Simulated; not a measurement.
The parent structure is TiC in the rock salt structure (space group Fm-3m, No. 225; a = 4.333 Å; relaxed with 0.1 eV smearing). Axes: x, y, z lie along the cube axes.

Level of theory: PBE, PAW, 420 eV (spin-orbit coupling left out).

Now apply this change: uniaxial strain ε_yy = +1.94 %, all other strain components held at zero, atoms relaxed at fixed cell.

Problem. Predict the stress tensor and what it implies for the stiffness.

Solution. Stress of the strained cell less that of the base (GPa, compression positive):
```
   -2.3     0.0     0.0
    0.0    -8.9     0.0
    0.0     0.0    -2.3
```

Then −Δσ_ii/ε with ε = 0.0194 gives secant stiffness values (nonlinear terms included at this strain): C22 ≈ 456 GPa, C12 ≈ 117 GPa and C23 ≈ 117 GPa.

As a check, the harmonic strain energy −½ V₀ Δσ:ε is 5.4 meV/atom; the computed energy rise is 5.6 meV/atom.

Whether these cells are dynamically stable was not tested. All final runs are without spin polarisation.
